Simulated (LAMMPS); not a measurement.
MD of Cu (fcc) at zero pressure, 864 atoms, as a crystal; each row is its own run.

Model: classical MD, pair style meam, file AlSiMgCuFe.meam; code LAMMPS.

| T (K) | volume (Å³/atom) |
|---|---|
| 200 | 11.971 |
| 610 | 12.215 |
| 810 | 12.342 |
| 1020 | 12.495 |
| 1220 | 12.659 |
| 1430 | 12.895 |

Task: Fit a straight line, y = a + b x, to these rows (x is the first column, y the second) and predict the run at x = 300.

Result: Least squares gives a = 11.781 and b = 0.0007353. At x = 300 the fit predicts 12.002 Å³/atom. The run itself gave 12.0285 ± 0.0004 Å³/atom, so the fit is 0.22 % low.

Caution (rows 1220 and 1430): these crystals lie over the melting point of about 1190 K that MEAM AlSiMgCuFe.meam gives, so they are superheated.
